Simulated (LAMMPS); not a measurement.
Symmetric tilt boundaries about [001] in GaAs (zinc blende) at 0 K, each the lowest of many starting structures, with equal numbers of Ga and As atoms.

Level of theory: classical force field (static), pair style bop, file GaAs.bop.table; code LAMMPS.

```json
[
 {"rotation (°)": "22.6", "energy": "1.05 J/m²", "Σ": "13", "excess volume": "0.10 Å", "plane": "(510)"},
 {"rotation (°)": "28.1", "energy": "1.05 J/m²", "Σ": "17", "excess volume": "0.11 Å", "plane": "(410)"},
 {"rotation (°)": "36.9", "energy": "0.992 J/m²", "Σ": "5", "excess volume": "0.16 Å", "plane": "(310)"},
 {"rotation (°)": "61.9", "energy": "1.30 J/m²", "Σ": "17", "excess volume": "0.17 Å", "plane": "(530)"},
 {"rotation (°)": "67.4", "energy": "1.33 J/m²", "Σ": "13", "excess volume": "0.13 Å", "plane": "(320)"},
 {"rotation (°)": "73.7", "energy": "1.39 J/m²", "Σ": "25", "excess volume": "0.09 Å", "plane": "(430)"}
]
```

Caution: in zinc blende a boundary also has a polarity, which the axes of the two grains fix.
